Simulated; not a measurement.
KBr: response to strain

The reference is KBr in the rock salt structure (space group Fm-3m, No. 225; a = 6.549 Å). Axes: x, y, z lie along the cube axes.

Strains are applied to the cell and any free atomic positions relax; under biaxial strain the out-of-plane vector relaxes too.

Calculations: PBEsol, without spin-orbit coupling.

Notes on the quantities. energy relative to the base: free energy F.

| biaxial strain, plane normal [111], relaxed out of plane (%) | energy relative to the base (meV/atom) |
|---|---|
| -2.5 | 3.1 |
| -2.08 | 2.1 |
| -1.67 | 1.4 |
| -1.25 | 0.8 |
| -0.83 | ? |
| -0.42 | 0.1 |
| 0 | 0.0 |

Fit ΔE = Aε² + Bε³ (ε in %) to the rows shown and predict the withheld row.

Least squares on the printed values gives A = 0.505 and B = 0.0046 meV/atom (largest residual 0.0 meV/atom); this predicts 0.3 meV/atom, and the run gives 0.3 meV/atom, in agreement.

No phonon test of stability was made.
